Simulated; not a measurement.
Start of a relaxation of MnP-type NiSi (0 0 1) on germanium (1 1 1) (film strained to the substrate, started from cuts of the bulks and a machine-learned relaxation; slabs Ge40 and Ni32Si24, which can lie off the formulas), prepared with a machine-learned potential:

```
CELL_PARAMETERS angstrom
     10.77597     0.00000    -0.03733
      2.30914     6.66590     0.00390
     -0.41586     3.26834    23.14599
ATOMIC_POSITIONS crystal
  Ge 0.82865 0.26095 0.02107
  Ge 0.46073 0.63998 0.02459
  Ge 0.48930 0.01739 0.02714
  Ge 0.23674 0.99288 0.02719
  Ge 0.97415 0.87520 0.02604
  Ge 0.80348 0.29345 0.12626
  Ge 0.40845 0.49693 0.12165
  Ge 0.60224 0.89261 0.12685
  Ge 0.20989 0.07612 0.12903
  Ge 0.00348 0.69980 0.12620
  Ge 0.80777 0.94522 0.16306
  Ge 0.41099 0.14710 0.16174
  Ge 0.61011 0.54100 0.16429
  Ge 0.21487 0.72773 0.16487
  Ge 0.01080 0.34270 0.15607
  Ge 0.83473 0.88307 0.27089
  Ge 0.43225 0.09179 0.26957
  Ge 0.63535 0.48797 0.27263
  Ge 0.23536 0.68649 0.27222
  Ge 0.02743 0.29206 0.26458
  Ge 0.84259 0.53215 0.30910
  Ge 0.44154 0.74113 0.30736
  Ge 0.64059 0.13414 0.30576
  Ge 0.23261 0.33683 0.30326
  Ge 0.03961 0.93981 0.30485
  Ge 0.86936 0.47922 0.41783
  Ge 0.46694 0.68729 0.41528
  Ge 0.66254 0.06910 0.41314
  Ge 0.24890 0.27922 0.41117
  Ge 0.06827 0.88241 0.41315
  Ge 0.86619 0.12946 0.44580
  Ge 0.45798 0.33649 0.43552
  Ge 0.67505 0.71970 0.45551
  Ge 0.27240 0.92561 0.45396
  Ge 0.07316 0.53595 0.45372
  Ge 0.90406 0.06667 0.55082
  Ge 0.48622 0.27913 0.54081
  Ge 0.73056 0.64857 0.56227
  Ge 0.25941 0.88440 0.56071
  Ge 0.18798 0.42165 0.55622
  Ni 0.60602 0.13627 0.74034
  Ni 0.60370 0.63942 0.73331
  Ni 0.10368 0.39219 0.73265
  Ni 0.11052 0.88444 0.73889
  Ni 0.34536 0.28088 0.70605
  Ni 0.35034 0.77835 0.70608
  Ni 0.85039 0.52986 0.70525
  Ni 0.84381 0.02835 0.70940
  Ni 0.34723 0.10444 0.60865
  Ni 0.34739 0.53727 0.60874
  Ni 0.85286 0.31651 0.61649
  Ni 0.85256 0.81363 0.61629
  Ni 0.09088 0.17396 0.58905
  Ni 0.09124 0.74022 0.58957
  Ni 0.59494 0.45089 0.59203
  Ni 0.59410 0.95556 0.59215
  Si 0.51568 0.21964 0.64807
  Si 0.48959 0.73876 0.63249
  Si 0.00455 0.48187 0.63407
  Si 0.00648 0.97393 0.65067
  Si 0.28053 0.27429 0.80193
  Si 0.28732 0.76892 0.80493
  Si 0.78283 0.52511 0.80168
  Si 0.78488 0.02019 0.80654
  Si 0.45683 0.95311 0.75514
  Si 0.45466 0.45645 0.75606
  Si 0.95399 0.20689 0.75535
  Si 0.95723 0.70397 0.75669
  Si 0.19933 0.11403 0.68069
  Si 0.19950 0.61481 0.68085
  Si 0.69701 0.36350 0.68246
  Si 0.69683 0.86554 0.68246
  Ni 0.63946 0.02713 0.96271
  Ni 0.63813 0.52365 0.96908
  Ni 0.13464 0.28274 0.96505
  Ni 0.14513 0.79485 0.96722
  Ni 0.37798 0.17009 0.93582
  Ni 0.37796 0.67046 0.93170
  Ni 0.87822 0.42467 0.93608
  Ni 0.87821 0.92447 0.93371
  Ni 0.39423 0.94829 0.85084
  Ni 0.38896 0.44542 0.85194
  Ni 0.88961 0.20436 0.85172
  Ni 0.89109 0.69726 0.85236
  Ni 0.13310 0.09275 0.81927
  Ni 0.13447 0.58850 0.82201
  Ni 0.63374 0.34360 0.82023
  Ni 0.63548 0.83348 0.82104
  Si 0.54286 0.11265 0.87215
  Si 0.54888 0.60822 0.87535
  Si 0.04211 0.36311 0.87520
  Si 0.04677 0.86252 0.87533
  Si 0.23045 0.00966 0.91253
  Si 0.22867 0.50405 0.92271
  Si 0.72512 0.25351 0.91746
  Si 0.73105 0.74881 0.92123
```

Level of theory: PBE (plane waves to 420 eV, PAW). Spin–orbit coupling is left out; the runs are not spin-polarised. Its k-point mesh 3×4×1, Fermi–Dirac width 0.05 eV.

Held fixed: cell quantities a, b, gamma; free forces relaxed under 0.04 eV/Å.

Question: What does it relax into, and how much energy is released?

Answer: The energy falls by 4.495 eV, and the end has space group P1.

```
CELL_PARAMETERS angstrom
     10.77600     0.00009    -0.02920
      2.30863     6.66417    -0.15972
     -0.39946     2.69386    22.83716
ATOMIC_POSITIONS crystal
  Ge 0.93528 0.18143 0.00749
  Ge 0.46137 0.41746 0.00741
  Ge 0.51871 0.88995 0.01071
  Ge 0.26802 0.01221 0.02600
  Ge 0.00475 0.64645 0.00613
  Ge 0.84648 0.20295 0.11114
  Ge 0.43857 0.40574 0.11693
  Ge 0.62958 0.81358 0.11476
  Ge 0.24281 0.00455 0.13177
  Ge 0.03668 0.60596 0.11628
  Ge 0.84033 0.86476 0.15014
  Ge 0.44789 0.06446 0.15965
  Ge 0.64664 0.45938 0.15018
  Ge 0.24210 0.65653 0.15608
  Ge 0.03847 0.26483 0.15684
  Ge 0.85483 0.82534 0.26138
  Ge 0.45875 0.02839 0.26656
  Ge 0.66045 0.42643 0.26195
  Ge 0.25427 0.62641 0.26575
  Ge 0.05307 0.22662 0.26526
  Ge 0.86180 0.48269 0.30346
  Ge 0.46250 0.68168 0.29914
  Ge 0.66360 0.08183 0.29945
  Ge 0.25791 0.27983 0.29826
  Ge 0.05625 0.88202 0.30265
  Ge 0.87637 0.44347 0.41468
  Ge 0.47461 0.65188 0.40885
  Ge 0.67865 0.04323 0.40806
  Ge 0.26913 0.24349 0.40521
  Ge 0.07006 0.84889 0.41438
  Ge 0.87050 0.10528 0.45412
  Ge 0.47428 0.30352 0.43326
  Ge 0.67994 0.70231 0.44880
  Ge 0.27795 0.90251 0.44820
  Ge 0.08706 0.49470 0.44989
  Ge 0.77890 0.12932 0.55741
  Ge 0.44482 0.29930 0.53880
  Ge 0.70911 0.66411 0.55898
  Ge 0.25109 0.89398 0.55738
  Ge 0.19518 0.42096 0.55405
  Ni 0.59757 0.17080 0.74346
  Ni 0.59514 0.67381 0.73534
  Ni 0.09695 0.42512 0.73433
  Ni 0.09686 0.92093 0.73370
  Ni 0.34118 0.30975 0.70983
  Ni 0.34748 0.80391 0.70421
  Ni 0.84338 0.55982 0.70783
  Ni 0.84063 0.05456 0.71060
  Ni 0.34612 0.09566 0.61305
  Ni 0.34624 0.56588 0.61231
  Ni 0.84192 0.35085 0.61717
  Ni 0.84075 0.81315 0.61645
  Ni 0.09137 0.18937 0.59326
  Ni 0.09070 0.73806 0.59211
  Ni 0.59628 0.42962 0.59077
  Ni 0.59534 0.99242 0.59180
  Si 0.50584 0.24190 0.65013
  Si 0.49581 0.75071 0.62791
  Si 0.00264 0.49724 0.63550
  Si 0.97961 0.00586 0.63835
  Si 0.26824 0.32270 0.80507
  Si 0.26846 0.81569 0.80252
  Si 0.76778 0.57060 0.80389
  Si 0.77182 0.06538 0.80807
  Si 0.44455 0.98888 0.75954
  Si 0.44440 0.49572 0.76216
  Si 0.94094 0.24624 0.75660
  Si 0.94506 0.74080 0.76084
  Si 0.19208 0.13996 0.68458
  Si 0.19067 0.63899 0.68309
  Si 0.68732 0.39034 0.68631
  Si 0.68698 0.89180 0.68651
  Ni 0.62120 0.12301 0.97125
  Ni 0.62185 0.57270 0.97247
  Ni 0.11816 0.31910 0.97287
  Ni 0.11736 0.88098 0.97396
  Ni 0.36696 0.21487 0.95192
  Ni 0.36681 0.74608 0.95275
  Ni 0.87246 0.49840 0.94843
  Ni 0.87143 0.95980 0.94779
  Ni 0.37153 0.00185 0.85481
  Ni 0.36546 0.50748 0.86053
  Ni 0.87238 0.25685 0.85405
  Ni 0.86948 0.75168 0.85686
  Ni 0.11518 0.14034 0.82125
  Ni 0.11776 0.63776 0.82938
  Ni 0.61593 0.39050 0.83111
  Ni 0.61584 0.88630 0.83038
  Si 0.52041 0.17157 0.88002
  Si 0.52177 0.67284 0.88157
  Si 0.02611 0.41958 0.87826
  Si 0.02561 0.92089 0.87853
  Si 0.20692 0.06971 0.91454
  Si 0.21708 0.56067 0.93673
  Si 0.73451 0.30478 0.92659
  Si 0.71032 0.81419 0.92918
```
